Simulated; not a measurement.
Effect of As on a C site, symmetric start on C

Consider an 8-atom supercell of C in the graphite type structure (space group P6_3/mmc, No. 194; a = 2.465 Å, c = 6.730 Å; layered, stacked along the Cartesian z axis) at its relaxed geometry.

It is then changed as follows: one C atom is replaced by As, atoms relaxed at fixed cell.

Calculations: Kohn–Sham DFT with the PBE-D3(BJ) functional, run with PAW and 420 eV plane waves, no spin-orbit coupling. Γ-centred 6×10×4 mesh, Fermi–Dirac width 0.05 eV.

| quantity | base | changed | shift |
|---|---|---|---|
| pressure | 0.0 GPa | 77.1 GPa | +77.15 GPa |
| energy gained by relaxation | – | 5.51 eV | – |

Final structure:

```yaml
crystal:
  lattice:
    - [3.69750, -2.13475, 0.00000]
    - [1.23250, 2.13475, 0.00000]
    - [0.00000, 0.00000, 6.73046]
  atoms:
    - { symbol: As, position: [0.33053, 0.00000, 0.25000] }
    - { symbol: C, position: [0.81005, 0.50000, 0.25000] }
    - { symbol: C, position: [0.68059, 0.00000, 0.75000] }
    - { symbol: C, position: [0.17976, 0.50000, 0.75000] }
    - { symbol: C, position: [0.10427, 0.50000, 0.25000] }
    - { symbol: C, position: [0.70090, 0.00000, 0.25000] }
    - { symbol: C, position: [0.84693, 0.50000, 0.75000] }
    - { symbol: C, position: [0.34698, 0.00000, 0.75000] }
```

The cell is small, so the values are those of an ordered compound at a high defect concentration; dilute-limit values will differ. The mesh was chosen for an insulator and is coarse for the gapless case. The defect started on the symmetric site and kept its symmetry, which holds As in the flat carbon layer, so it may sit on a saddle; the high pressure belongs to this flat geometry at fixed cell. During the relaxation the layers also slid along each other, from AB to nearly AA stacking. All final runs are without spin polarisation. The defect cell is not spin-polarised.
